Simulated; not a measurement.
**MgO: pressure series**

Start from MgO in the rock salt structure (space group Fm-3m, No. 225).

```
CELL_PARAMETERS angstrom
      0.00000     2.10707     2.10707
      2.10707     0.00000     2.10707
      2.10707     2.10707     0.00000
ATOMIC_POSITIONS crystal
  Mg 0.00000 0.00000 0.00000
  O  0.50000 0.50000 0.50000
```

Cell and atoms are relaxed at each pressure.

Levels (PAW): PBEsol (420 eV, spin-orbit coupling left out); HSE06 (420 eV, no SOC).

Band gaps by level, all at the geometries relaxed with PBEsol:

```csv
case,PBEsol,HSE06
base,4.62 eV,6.47 eV
pressure −2 GPa,4.50 eV,6.33 eV
pressure −1 GPa,4.56 eV,?
pressure 0.3 GPa,4.64 eV,?
pressure 0.7 GPa,4.66 eV,6.51 eV
pressure 1.5 GPa,4.71 eV,6.57 eV
pressure 5 GPa,4.91 eV,6.79 eV
pressure 7.5 GPa,5.05 eV,6.94 eV
```

### Question
Some entries are withheld; estimate them.

### Answer

- pressure −1 GPa, HSE06: 6.40 eV
- pressure 0.3 GPa, HSE06: 6.49 eV

Single points use the geometry relaxed with PBEsol. Load acts through the strain it causes; cell and atoms are relaxed under it. Stability against distortions was not tested. Competing high-pressure phases were not computed. The base started in Pnma and relaxed to Fm-3m at this level.
